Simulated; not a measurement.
System: interstitial Li in BeTe (F-43m) (charge state +1). These are PBE, PAW (plane waves to 420 eV) values and carry that method's errors.

Cell of 64 host sites held at the relaxed PBE lattice; the Γ point alone; Fermi-Dirac width 0.01 eV, spin-restricted; finite-size errors left in. Static, classical nuclei. Spin-orbit coupling is left out. The charge state is imposed; whether it is stable for some Fermi level was not computed. Sites that were not tried may lie lower.

Barriers: single points on a 2×2×2 k-point mesh shifted by half a step at the bands' geometries.

Relaxed starting cell (atoms counted from 1):

```
CELL_PARAMETERS angstrom
     11.32584     0.00000     0.00000
      0.00000    11.32584     0.00000
      0.00000     0.00000    11.32584
ATOMIC_POSITIONS crystal
  Be 0.99823 0.99894 0.99939
  Be 0.99564 0.99634 0.50456
  Be 0.00006 0.50132 0.99964
  Be 0.99823 0.50157 0.50206
  Be 0.50060 0.00079 0.99960
  Be 0.50087 0.99890 0.50202
  Be 0.50029 0.50099 0.99998
  Be 0.50062 0.50130 0.50017
  Te 0.12490 0.12559 0.12360
  Te 0.12484 0.12554 0.62715
  Te 0.12485 0.62554 0.12529
  Te 0.12486 0.62558 0.62551
  Te 0.62484 0.12557 0.12527
  Te 0.62488 0.12555 0.62548
  Te 0.62487 0.62555 0.12528
  Te 0.62486 0.62558 0.62550
  Be 0.99570 0.25490 0.24613
  Be 0.99820 0.25219 0.75140
  Be 0.99820 0.74955 0.24873
  Be 0.00006 0.74985 0.75110
  Be 0.50087 0.25219 0.24878
  Be 0.50064 0.25032 0.75112
  Be 0.50064 0.74985 0.25058
  Be 0.50029 0.75010 0.75084
  Te 0.12493 0.37733 0.37547
  Te 0.12484 0.37569 0.87537
  Te 0.12488 0.87382 0.37531
  Te 0.12484 0.87542 0.87542
  Te 0.62487 0.37568 0.37538
  Te 0.62487 0.37566 0.87542
  Te 0.62489 0.87546 0.37538
  Te 0.62487 0.87546 0.87535
  Be 0.25416 0.99629 0.24604
  Be 0.25144 0.99890 0.75142
  Be 0.25153 0.50159 0.24881
  Be 0.24963 0.50129 0.75112
  Be 0.74886 0.99899 0.24877
  Be 0.74914 0.00078 0.75109
  Be 0.74913 0.50129 0.25062
  Be 0.74938 0.50103 0.75087
  Te 0.37664 0.12553 0.37539
  Te 0.37497 0.12557 0.87535
  Te 0.37502 0.62560 0.37539
  Te 0.37496 0.62554 0.87540
  Te 0.87317 0.12562 0.37534
  Te 0.87473 0.12554 0.87539
  Te 0.87475 0.62555 0.37539
  Te 0.87474 0.62559 0.87538
  Be 0.25149 0.25222 0.99934
  Be 0.25415 0.25477 0.50473
  Be 0.24963 0.74979 0.99966
  Be 0.25149 0.74956 0.50199
  Be 0.74915 0.25033 0.99968
  Be 0.74887 0.25219 0.50198
  Be 0.74940 0.75013 0.99993
  Be 0.74914 0.74983 0.50013
  Te 0.37536 0.37607 0.12490
  Te 0.37669 0.37736 0.62720
  Te 0.37669 0.87375 0.12354
  Te 0.37534 0.87504 0.62591
  Te 0.87310 0.37736 0.12359
  Te 0.87431 0.37608 0.62592
  Te 0.87432 0.87507 0.12488
  Te 0.87311 0.87381 0.62711
  Li 0.12503 0.12559 0.37529
```
Cell charge +1.

End state 1 differs by these moves (Å; atoms that move under 0.08 Å are left out):

```json
[
 {"atom": "1", "element": "Be", "Δx": "-0.05", "Δy": "-0.05", "Δz": "-0.05"},
 {"atom": "4", "element": "Be", "Δx": "-0.05", "Δy": "0.05", "Δz": "0.05"},
 {"atom": "6", "element": "Be", "Δx": "0.05", "Δy": "-0.05", "Δz": "0.05"},
 {"atom": "7", "element": "Be", "Δx": "0.05", "Δy": "0.05", "Δz": "-0.05"},
 {"atom": "9", "element": "Te", "Δx": "-0.06", "Δy": "-0.06", "Δz": "-0.03"},
 {"atom": "41", "element": "Te", "Δx": "0.03", "Δy": "-0.05", "Δz": "0.05"},
 {"atom": "65", "element": "Li", "Δx": "1.41", "Δy": "1.41", "Δz": "-1.41"}
]
```

What is the computed forward and backward barriers to end state 1 (PBE, PAW)?

forward 0.73 eV, backward 0.34 eV; at the saddle point atom 65 has neighbours 3 Be at 2.49; 3 Te at 2.46 Å. The saddle point's order was not checked, and it lies on a symmetry element of the cell, where a band can be held.
